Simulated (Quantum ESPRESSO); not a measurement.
Quantum ESPRESSO run on CuInS₂ (I-42d, 8 atoms in the cell): self-consistent single point.

Level of theory: PBE, PSlibrary PAW (PBE) pseudopotentials (plane waves; Quantum ESPRESSO).

The change in words: opposed starting moments (0 0 1 -1 0 0 0 0 μB); nspin: default → 2. Reference geometry:
```
CuInS2
1.0
   -2.77408     2.77408     5.59338
    2.77408    -2.77408     5.59338
    2.77408     2.77408    -5.59338
In Cu S
2 2 4
Direct
  0.50000   0.50000   0.00000
  0.25000   0.75000   0.50000
  0.00000   0.00000   0.00000
  0.75000   0.25000   0.50000
  0.87500   0.89500   0.52000
  0.10500   0.62500   0.98000
  0.37500   0.35500   0.48000
  0.64500   0.12500   0.02000
```

Reference input (self-consistent single point, DFT, PBE, plane waves, PSlibrary PAW (PBE) pseudopotentials): ecutwfc = 50 Ry; ecutrho = 300 Ry; occupations = smearing; smearing = gauss; degauss = 0.00147 Ry; K_POINTS = automatic 4 4 4 0 0 0; conv_thr = 1e-10 Ry; mixing_beta = 0.3. This run's input differs from it in these lines:

```diff
@@ -11,3 +11,3 @@
  nat = 8,
- ntyp = 3,
+ ntyp = 4,
  ecutwfc = 50,
@@ -17,2 +17,5 @@
  degauss = 0.00147,
+ nspin = 2,
+ starting_magnetization(2) = 0.091,
+ starting_magnetization(3) = -0.091,
 /
@@ -24,3 +27,4 @@
 In   114.8180  In.pbe-dn-kjpaw_psl.1.0.0.UPF
-Cu    63.5460  Cu.pbe-dn-kjpaw_psl.1.0.0.UPF
+Cu1   63.5460  Cu.pbe-dn-kjpaw_psl.1.0.0.UPF
+Cu2   63.5460  Cu.pbe-dn-kjpaw_psl.1.0.0.UPF
 S     32.0600  S.pbe-n-kjpaw_psl.1.0.0.UPF
@@ -29,4 +33,4 @@
 In    2.774076000    0.000000000    2.796691000
-Cu    0.000000000    0.000000000    0.000000000
-Cu    0.000000000    2.774076000    2.796691000
+Cu1   0.000000000    0.000000000    0.000000000
+Cu2   0.000000000    2.774076000    2.796691000
 S     1.498001040    1.387038000    6.991727500
```

The program printed (abridged):

```
     Self-consistent Calculation

     iteration #  1     ecut=    50.00 Ry     beta= 0.30

     Threshold (ethr) on eigenvalues was too large:
     Diagonalizing with lowered threshold

     total energy              =   -1513.11721920 Ry
     estimated scf accuracy    <       0.40844335 Ry

     total magnetization       =    -0.00 Bohr mag/cell
     absolute magnetization    =     0.20 Bohr mag/cell

     iteration #  2     ecut=    50.00 Ry     beta= 0.30

     total energy              =   -1513.15232914 Ry
     estimated scf accuracy    <       0.09938464 Ry

     total magnetization       =     0.00 Bohr mag/cell
   [... lines left out ...]
     absolute magnetization    =     0.00 Bohr mag/cell

     iteration # 17     ecut=    50.00 Ry     beta= 0.30

     Magnetic moment per site  (integrated on atomic sphere of radius R)
     atom   1 (R=0.149)  charge= 10.2208  magn=  0.0000
     atom   2 (R=0.149)  charge= 10.2208  magn=  0.0000
     atom   3 (R=0.142)  charge=  9.3951  magn=  0.0000
     atom   4 (R=0.142)  charge=  9.3951  magn= -0.0000
     atom   5 (R=0.142)  charge=  3.9496  magn= -0.0000
     atom   6 (R=0.142)  charge=  3.9496  magn= -0.0000
     atom   7 (R=0.142)  charge=  3.9496  magn= -0.0000
     atom   8 (R=0.142)  charge=  3.9496  magn= -0.0000
     End of self-consistent calculation

     the Fermi energy is     7.3864 ev

!    total energy              =   -1513.17335276 Ry
     estimated scf accuracy    <          3.1E-11 Ry
     smearing contrib. (-TS)   =      -0.00000010 Ry
     internal energy E=F+TS    =   -1513.17335266 Ry

     total magnetization       =     0.00 Bohr mag/cell
     absolute magnetization    =     0.00 Bohr mag/cell

     convergence has been achieved in  17 iterations

     Forces acting on atoms (cartesian axes, Ry/au):

     atom    1 type  1   force =     0.00000000    0.00000000    0.00000000
     atom    2 type  1   force =     0.00000000    0.00000000    0.00000000
     atom    3 type  2   force =     0.00000000    0.00000000    0.00000000
     atom    4 type  3   force =    -0.00000000   -0.00000000    0.00000000
   [... lines left out ...]

     Total force =     0.043298     Total SCF correction =     0.000008

          total   stress  (Ry/bohr**3)                   (kbar)     P=        9.50
   0.00006986   0.00000000   0.00000000           10.28        0.00        0.00
   0.00000000   0.00006986  -0.00000000            0.00       10.28       -0.00
  -0.00000000  -0.00000000   0.00005411           -0.00       -0.00        7.96

   JOB DONE.
```

The run converged in 17 iterations. Against the reference run the pressure stays at 0.95 GPa, the largest force stays at 0.557 eV/Å and the gap on the mesh stays at 0.095 eV.

The starting cell has typed, rounded lattice constants, without a prior relaxation at this level. Its lattice was rescaled by a random factor within 2.5 % of one. The starting moments vanished: the run ended non-magnetic.

Cost on one core of a shared machine: roughly 6 min.
